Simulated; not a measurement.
We look at the surface energy of the Be(0001) slab, the mean of its two faces. Reaction: 8 Be (hcp) → cell A.

Cell A: a slab of Be (hcp, P6₃/mmc) cut along (0001), 8 atoms, hexagonal cell of 2.26 Å (4.4 Å²), symmetry P-3m1, 12.7 Å thick under 16 Å of vacuum, in-plane vectors held at the crystal's; planes from bottom to top: Be × 8; all atoms within 0.5 Å of the crystal's sites, so no reconstruction; spin state with PBE: run without spin, k-point mesh 23×23×1.
```
CELL_PARAMETERS angstrom
      2.26391     0.00000     0.00000
     -1.13195     1.96060     0.00000
      0.00000     0.00000    28.38738
ATOMIC_POSITIONS crystal
  Be 0.33333 0.66667 0.27711
  Be 0.00000 0.00000 0.34174
  Be 0.33333 0.66667 0.40527
  Be 0.00000 0.00000 0.46850
  Be 0.33333 0.66667 0.53150
  Be 0.00000 0.00000 0.59473
  Be 0.33333 0.66667 0.65826
  Be 0.00000 0.00000 0.72289
```

Reference: Be (hcp, P6₃/mmc), 2 atoms in the cell, a perfect crystal on lattice vectors that match the other cells', k-point mesh 23×23×13 on the run's own vectors.

Plane-wave PAW calculations with the program, its PAW set soft_1, cutoff 500 eV. The structures are at rest with PBE, within the held lattices; other levels are single points on them. Neutral cells; Fermi-Dirac smearing of at most 0.10 eV in the solids, energies taken to zero width. The lattices are those relaxed with PBE, so at other levels the solids can be strained. A dispersion term (D3(BJ), or D4 for r2SCAN) was computed beside these levels and is taken off wherever the name lacks it. Nuclei at rest; no vibrational terms. Cells are local rest points, mostly with their start's symmetry. No correction for cell size.

**Question.** Estimate the value that r2SCAN returns for this input.

**Answer.** 1.85 J/m², for 8 Be (hcp) → cell A.
